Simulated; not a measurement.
Step 1 of the relaxation of Mn on the B site in zinc-blende BN, charge 0: positions (Å) and forces (eV/Å). These are PBE, PAW (plane waves to 420 eV) values and carry that method's errors. 2×2×2 shifted k-points, no spin polarisation. The relaxation began from the geometry relaxed at the charge before, with small random moves. Other starts of this defect can end lower.

```
64
Lattice="7.2497 0.0000 0.0000 0.0000 0.0000 -7.2497 0.0000 7.2497 0.0000" Properties=species:S:1:pos:R:3:forces:R:3 pbc="T T T"
Mn    -0.0383     0.0017     0.0068   -0.0174    0.2734   -0.2189
B     -0.0464     1.8191    -1.8624    1.0279    0.9414    0.2062
B      1.7881     1.8372     0.0209    2.2487    0.5054   -0.1980
B      1.8133    -0.0055    -1.7992    1.0627   -0.3174   -1.3459
N      0.9295     2.7174    -0.8867   -1.0772   -0.4021   -0.5309
N      0.8789     0.8853    -2.7449    0.4598    0.2804    1.0624
N      2.7361     0.8959    -0.8770   -1.5000   -0.0178   -0.3545
N      2.7132     2.7208    -2.7269   -0.1320   -0.3372    0.2339
B      0.0012     3.6112     0.0313    0.0290    0.3663   -1.0292
B      0.0343     5.4480    -1.8487   -1.1374   -2.1299   -0.3363
B      1.7984     5.4042    -0.0019    0.8357   -0.4164   -0.0795
B      1.8119     3.6197    -1.8101    0.0721   -0.2300    0.0906
N      1.0022     6.2038    -1.0519    0.3484    1.6936    1.7587
N      0.9172     4.4924    -2.7125   -0.3284    0.7755   -0.8402
N      2.7031     4.5098    -0.8930    0.9269    0.3723   -0.1419
N      2.7612     6.3367    -2.7622   -1.4410    0.1826    1.4934
B     -0.0149    -0.0310    -3.6140    0.0604    0.4063   -0.9889
B      0.0584     1.8286    -5.4305   -2.1096    0.9693    0.9976
B      1.8108     1.8084    -3.6205    0.0232    0.1952   -0.2909
B      1.8288     0.0550    -5.4324    0.9177   -1.3730    1.1361
N      0.8909     2.7622    -4.5361    0.7030   -1.2091    0.7615
N      1.0314     1.0596    -6.2117   -0.5881   -1.8349   -0.8811
N      2.7584     0.8792    -4.5128   -1.0501    1.1879   -0.2367
N      2.7542     2.7303    -6.3142   -0.8155   -0.0287   -0.7207
B     -0.0096     3.6255    -3.6305    0.7229   -0.0772    0.4548
B      0.0144     5.4163    -5.4122   -0.6852   -1.1470    0.6595
B      1.8105     5.4368    -3.6244    0.6518   -0.5912    0.0159
B      1.8140     3.6234    -5.4404    0.4396    0.1559    0.5800
N      0.9183     6.3107    -4.5200   -0.6537    1.4345   -0.6183
N      0.8993     4.4988    -6.3194    0.2127    1.0899   -0.7609
N      2.7115     4.5354    -4.5337   -0.0001   -0.4128    0.0289
N      2.7346     6.3303    -6.3195   -1.2999    0.5259   -1.2486
B      3.6084    -0.0319     0.0076    0.7009    0.8885   -0.0023
B      3.6159     1.8130    -1.8161   -0.3903    0.0995    0.2781
B      5.4277     1.8194    -0.0543   -1.4930    1.4989    1.5058
B      5.4049    -0.0025    -1.8466   -0.3967    1.0765   -0.3214
N      4.4696     2.7311    -0.8963    1.0910    0.3178   -0.5435
N      4.4881     0.9182    -2.7156    0.7037   -0.3122   -0.9003
N      6.1838     1.0880    -1.0473    1.6375   -3.0254   -0.1476
N      6.3683     2.7399    -2.7351   -1.1988   -0.0387   -0.3387
B      3.6133     3.6212    -0.0003   -0.0095    0.1892    0.5153
B      3.6281     5.4422    -1.8118   -0.1499   -0.1962   -0.2611
B      5.4199     5.4374     0.0468   -0.7224   -1.7531   -1.4406
B      5.4332     3.6349    -1.8152    0.0606    0.0196    0.3418
N      4.5314     6.3753    -0.9279    0.0722   -1.2506    1.0456
N      4.5270     4.5381    -2.7209    0.2149   -0.4566    0.3964
N      6.3678     4.5169    -0.8843   -0.7229    0.8321   -0.5374
N      6.3269     6.3371    -2.7554    0.4171    0.1411    1.4811
B      3.6165    -0.0049    -3.6273    0.2151   -0.0063    0.3464
B      3.6299     1.8105    -5.4352    0.4583   -0.1810    0.1162
B      5.4343     1.8184    -3.6314   -0.1745   -0.2099    0.0330
B      5.3807    -0.0291    -5.4254    0.4159   -0.3111    1.0952
N      4.5285     2.7138    -4.5395    0.2538    0.0772    0.3318
N      4.5596     0.8865    -6.3324   -0.8978    0.1287   -0.8418
N      6.3208     0.8743    -4.5223    0.8551    0.4448   -0.5607
N      6.3356     2.7407    -6.3791    0.1473   -1.3005    0.9416
B      3.6215     3.6259    -3.6327   -0.0918    0.0957   -0.0307
B      3.6138     5.4320    -5.4424   -0.1242   -0.2952    0.9664
B      5.4288     5.4357    -3.6173   -0.1773   -0.5484   -0.4087
B      5.4298     3.6135    -5.4386    0.3083    0.1196    0.1222
N      4.4752     6.3238    -4.4885    1.2918    0.3064   -1.0033
N      4.5152     4.5276    -6.3175   -0.3459   -0.3961   -0.8684
N      6.3711     4.4886    -4.4968   -1.2423    1.0218   -0.6003
N      6.2000     6.1699    -6.2190    1.3871    2.1925    0.6321
```

The cell's energy here lies 1.42 eV above the relaxed end, reached after 5 steps.
